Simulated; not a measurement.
Cell and atoms of amorphous Si₂₄O₄₈Co: The frame is taken from the quench, at a set temperature of 300 K (mean kinetic temperature of the stretch 342 K), run with the CHGNet potential and a short-range wall. O atoms were pushed apart under 1.9 Å during the dynamics, to hinder bonds among them. The volume is set by the preparation, not predicted. It is a model cell: composition and starting density were chosen by hand, and all elements were melted together. The stretch lasted under a few ps.

```yaml
crystal:
  lattice:
    - [10.31790, 0.00000, 0.00000]
    - [0.00000, 10.31790, 0.00000]
    - [0.00000, 0.00000, 10.31790]
  atoms:
    - { symbol: Si, position: [0.37730, 0.26738, 0.06418] }
    - { symbol: Si, position: [0.96616, 0.78839, 0.66243] }
    - { symbol: Si, position: [0.45311, 0.00941, 0.22166] }
    - { symbol: Si, position: [0.02730, 0.61451, 0.13887] }
    - { symbol: Si, position: [0.82103, 0.24529, 0.15884] }
    - { symbol: Si, position: [0.76277, 0.97913, 0.22276] }
    - { symbol: Si, position: [0.25603, 0.05525, 0.45765] }
    - { symbol: Si, position: [0.56098, 0.40440, 0.51297] }
    - { symbol: Si, position: [0.62674, 0.34046, 0.93611] }
    - { symbol: Si, position: [0.40921, 0.44407, 0.29303] }
    - { symbol: Si, position: [0.55199, 0.63259, 0.95734] }
    - { symbol: Si, position: [0.74589, 0.69271, 0.18922] }
    - { symbol: Si, position: [0.84419, 0.97303, 0.82760] }
    - { symbol: Si, position: [0.97067, 0.01372, 0.44053] }
    - { symbol: Si, position: [0.99631, 0.46724, 0.59338] }
    - { symbol: Si, position: [0.40797, 0.84144, 0.60219] }
    - { symbol: Si, position: [0.57275, 0.89449, 0.83650] }
    - { symbol: Si, position: [0.36367, 0.83660, 0.00693] }
    - { symbol: Si, position: [0.55037, 0.66936, 0.40820] }
    - { symbol: Si, position: [0.82631, 0.29009, 0.45555] }
    - { symbol: Si, position: [0.07065, 0.32614, 0.04725] }
    - { symbol: Si, position: [0.07624, 0.83652, 0.92836] }
    - { symbol: Si, position: [0.27305, 0.35234, 0.52239] }
    - { symbol: Si, position: [0.88408, 0.26788, 0.80778] }
    - { symbol: O, position: [0.47183, 0.79679, 0.45951] }
    - { symbol: O, position: [0.02357, 0.71658, 0.02028] }
    - { symbol: O, position: [0.48957, 0.26094, 0.94602] }
    - { symbol: O, position: [0.35619, 0.71897, 0.69003] }
    - { symbol: O, position: [0.16411, 0.43977, 0.60196] }
    - { symbol: O, position: [0.97626, 0.27008, 0.15732] }
    - { symbol: O, position: [0.95763, 0.94584, 0.93040] }
    - { symbol: O, position: [0.63163, 0.63611, 0.09013] }
    - { symbol: O, position: [0.08658, 0.77874, 0.77543] }
    - { symbol: O, position: [0.39361, 0.88135, 0.15625] }
    - { symbol: O, position: [0.77398, 0.84046, 0.14529] }
    - { symbol: O, position: [0.39660, 0.68346, 0.98047] }
    - { symbol: O, position: [0.91934, 0.15857, 0.48906] }
    - { symbol: O, position: [0.21466, 0.88568, 0.97800] }
    - { symbol: O, position: [0.69813, 0.32805, 0.54645] }
    - { symbol: O, position: [0.41595, 0.14086, 0.14282] }
    - { symbol: O, position: [0.69633, 0.98364, 0.87777] }
    - { symbol: O, position: [0.68688, 0.70016, 0.33719] }
    - { symbol: O, position: [0.61363, 0.73647, 0.85840] }
    - { symbol: O, position: [0.77988, 0.28372, 0.30540] }
    - { symbol: O, position: [0.84126, 0.84409, 0.74191] }
    - { symbol: O, position: [0.52484, 0.35701, 0.36167] }
    - { symbol: O, position: [0.71916, 0.32531, 0.06431] }
    - { symbol: O, position: [0.97593, 0.62456, 0.60712] }
    - { symbol: O, position: [0.08309, 0.47932, 0.07981] }
    - { symbol: O, position: [0.30075, 0.95840, 0.57538] }
    - { symbol: O, position: [0.45584, 0.93079, 0.92780] }
    - { symbol: O, position: [0.80712, 0.09616, 0.11909] }
    - { symbol: O, position: [0.85782, 0.96224, 0.34107] }
    - { symbol: O, position: [0.98555, 0.89222, 0.54712] }
    - { symbol: O, position: [0.61075, 0.00402, 0.25413] }
    - { symbol: O, position: [0.45445, 0.59836, 0.29931] }
    - { symbol: O, position: [0.57677, 0.56410, 0.52185] }
    - { symbol: O, position: [0.37427, 0.04269, 0.35702] }
    - { symbol: O, position: [0.87515, 0.59642, 0.18589] }
    - { symbol: O, position: [0.99232, 0.28426, 0.92162] }
    - { symbol: O, position: [0.57658, 0.48960, 0.89655] }
    - { symbol: O, position: [0.92209, 0.38692, 0.70744] }
    - { symbol: O, position: [0.23453, 0.20422, 0.52055] }
    - { symbol: O, position: [0.42237, 0.36291, 0.59266] }
    - { symbol: O, position: [0.72659, 0.28984, 0.82943] }
    - { symbol: O, position: [0.22027, 0.27380, 0.01512] }
    - { symbol: O, position: [0.93258, 0.41368, 0.46003] }
    - { symbol: O, position: [0.27220, 0.41668, 0.37502] }
    - { symbol: O, position: [0.38980, 0.40043, 0.14239] }
    - { symbol: O, position: [0.11667, 0.03147, 0.38814] }
    - { symbol: O, position: [0.52593, 0.90794, 0.68632] }
    - { symbol: O, position: [0.89507, 0.11449, 0.75998] }
    - { symbol: Co, position: [0.20885, 0.62210, 0.71736] }
```

Calculation: PBE, scalar-relativistic without spin-orbit coupling (plane waves to 420 eV, PAW). Sampling: the zone centre alone; Fermi-Dirac width 0.01 eV; collinear spin, started from moments on atoms; no Hubbard U, moments started parallel, and no other order was tried (at the end a net moment of 3.0 μB). One k-point is coarse where levels lie close to the Fermi energy, as here: forces can move by some tenths of an eV/Å on a denser mesh.

Q: What static pressure (without the ions' kinetic part) does the frame have on this sampling and cutoff?

A: -1.17 GPa

Q: Predict the force on each atom.

A: 
```json
[
 {"atom": "Si1", "Fx": "-0.91", "Fy": "-0.43", "Fz": "-2.25"},
 {"atom": "Si2", "Fx": "1.19", "Fy": "-2.37", "Fz": "-0.44"},
 {"atom": "Si3", "Fx": "-0.06", "Fy": "1.43", "Fz": "1.58"},
 {"atom": "Si4", "Fx": "0.31", "Fy": "-0.06", "Fz": "0.98"},
 {"atom": "Si5", "Fx": "-0.74", "Fy": "1.40", "Fz": "-0.23"},
 {"atom": "Si6", "Fx": "-0.95", "Fy": "-0.23", "Fz": "-2.89"},
 {"atom": "Si7", "Fx": "1.15", "Fy": "0.65", "Fz": "0.93"},
 {"atom": "Si8", "Fx": "-1.07", "Fy": "-0.55", "Fz": "-0.16"},
 {"atom": "Si9", "Fx": "-0.87", "Fy": "1.00", "Fz": "0.49"},
 {"atom": "Si10", "Fx": "-0.04", "Fy": "0.76", "Fz": "-0.13"},
 {"atom": "Si11", "Fx": "-0.47", "Fy": "0.07", "Fz": "-0.50"},
 {"atom": "Si12", "Fx": "-0.64", "Fy": "-1.05", "Fz": "-0.60"},
 {"atom": "Si13", "Fx": "0.25", "Fy": "2.66", "Fz": "0.18"},
 {"atom": "Si14", "Fx": "-1.14", "Fy": "-0.03", "Fz": "0.87"},
 {"atom": "Si15", "Fx": "0.82", "Fy": "0.06", "Fz": "0.28"},
 {"atom": "Si16", "Fx": "-0.32", "Fy": "-1.13", "Fz": "0.75"},
 {"atom": "Si17", "Fx": "1.25", "Fy": "-2.27", "Fz": "-1.78"},
 {"atom": "Si18", "Fx": "-1.02", "Fy": "-0.44", "Fz": "1.02"},
 {"atom": "Si19", "Fx": "-1.36", "Fy": "-0.02", "Fz": "-0.77"},
 {"atom": "Si20", "Fx": "1.21", "Fy": "0.13", "Fz": "-0.44"},
 {"atom": "Si21", "Fx": "2.03", "Fy": "0.42", "Fz": "-0.17"},
 {"atom": "Si22", "Fx": "-1.75", "Fy": "-0.88", "Fz": "0.47"},
 {"atom": "Si23", "Fx": "1.53", "Fy": "1.17", "Fz": "0.11"},
 {"atom": "Si24", "Fx": "-0.19", "Fy": "-0.13", "Fz": "-0.45"},
 {"atom": "O25", "Fx": "0.30", "Fy": "-0.18", "Fz": "0.53"},
 {"atom": "O26", "Fx": "0.43", "Fy": "1.28", "Fz": "-1.43"},
 {"atom": "O27", "Fx": "-0.55", "Fy": "0.36", "Fz": "0.43"},
 {"atom": "O28", "Fx": "0.41", "Fy": "1.26", "Fz": "-1.11"},
 {"atom": "O29", "Fx": "-1.86", "Fy": "0.63", "Fz": "0.56"},
 {"atom": "O30", "Fx": "0.29", "Fy": "-0.18", "Fz": "0.97"},
 {"atom": "O31", "Fx": "1.92", "Fy": "-0.66", "Fz": "0.92"},
 {"atom": "O32", "Fx": "1.26", "Fy": "0.27", "Fz": "1.80"},
 {"atom": "O33", "Fx": "-0.82", "Fy": "0.39", "Fz": "-0.42"},
 {"atom": "O34", "Fx": "0.05", "Fy": "-0.59", "Fz": "0.33"},
 {"atom": "O35", "Fx": "0.26", "Fy": "0.48", "Fz": "-0.20"},
 {"atom": "O36", "Fx": "0.54", "Fy": "-0.15", "Fz": "0.34"},
 {"atom": "O37", "Fx": "-1.03", "Fy": "0.26", "Fz": "0.05"},
 {"atom": "O38", "Fx": "0.29", "Fy": "-0.27", "Fz": "-0.08"},
 {"atom": "O39", "Fx": "0.05", "Fy": "-0.28", "Fz": "-0.34"},
 {"atom": "O40", "Fx": "-0.01", "Fy": "-0.72", "Fz": "0.15"},
 {"atom": "O41", "Fx": "-0.15", "Fy": "0.42", "Fz": "-0.08"},
 {"atom": "O42", "Fx": "0.35", "Fy": "0.11", "Fz": "-0.24"},
 {"atom": "O43", "Fx": "-0.07", "Fy": "1.81", "Fz": "-0.43"},
 {"atom": "O44", "Fx": "-0.33", "Fy": "-0.48", "Fz": "0.60"},
 {"atom": "O45", "Fx": "0.17", "Fy": "-1.62", "Fz": "-1.85"},
 {"atom": "O46", "Fx": "-0.12", "Fy": "0.73", "Fz": "0.40"},
 {"atom": "O47", "Fx": "0.41", "Fy": "0.32", "Fz": "1.09"},
 {"atom": "O48", "Fx": "-0.62", "Fy": "2.18", "Fz": "0.69"},
 {"atom": "O49", "Fx": "0.16", "Fy": "-0.12", "Fz": "-0.50"},
 {"atom": "O50", "Fx": "-0.59", "Fy": "-0.19", "Fz": "-0.20"},
 {"atom": "O51", "Fx": "-0.30", "Fy": "1.23", "Fz": "0.01"},
 {"atom": "O52", "Fx": "-0.55", "Fy": "-1.99", "Fz": "1.11"},
 {"atom": "O53", "Fx": "1.47", "Fy": "0.39", "Fz": "1.53"},
 {"atom": "O54", "Fx": "0.06", "Fy": "0.35", "Fz": "-0.36"},
 {"atom": "O55", "Fx": "-1.21", "Fy": "0.00", "Fz": "0.15"},
 {"atom": "O56", "Fx": "-0.44", "Fy": "-0.82", "Fz": "0.27"},
 {"atom": "O57", "Fx": "0.39", "Fy": "-1.33", "Fz": "0.63"},
 {"atom": "O58", "Fx": "0.28", "Fy": "-0.10", "Fz": "-0.49"},
 {"atom": "O59", "Fx": "-1.21", "Fy": "0.61", "Fz": "0.06"},
 {"atom": "O60", "Fx": "-1.38", "Fy": "-0.06", "Fz": "-1.85"},
 {"atom": "O61", "Fx": "0.14", "Fy": "-0.79", "Fz": "0.39"},
 {"atom": "O62", "Fx": "0.40", "Fy": "-0.42", "Fz": "0.09"},
 {"atom": "O63", "Fx": "-0.11", "Fy": "-2.00", "Fz": "-0.33"},
 {"atom": "O64", "Fx": "0.20", "Fy": "0.53", "Fz": "-0.75"},
 {"atom": "O65", "Fx": "1.16", "Fy": "-0.38", "Fz": "-1.04"},
 {"atom": "O66", "Fx": "0.61", "Fy": "-0.58", "Fz": "0.85"},
 {"atom": "O67", "Fx": "-0.33", "Fy": "-0.51", "Fz": "0.08"},
 {"atom": "O68", "Fx": "0.91", "Fy": "-0.06", "Fz": "-0.02"},
 {"atom": "O69", "Fx": "0.56", "Fy": "1.08", "Fz": "1.17"},
 {"atom": "O70", "Fx": "-0.13", "Fy": "-0.49", "Fz": "-0.47"},
 {"atom": "O71", "Fx": "0.69", "Fy": "0.61", "Fz": "0.07"},
 {"atom": "O72", "Fx": "-0.77", "Fy": "-0.44", "Fz": "0.35"},
 {"atom": "Co73", "Fx": "0.58", "Fy": "-0.05", "Fz": "-0.23"}
]
```
(forces in eV/Å)
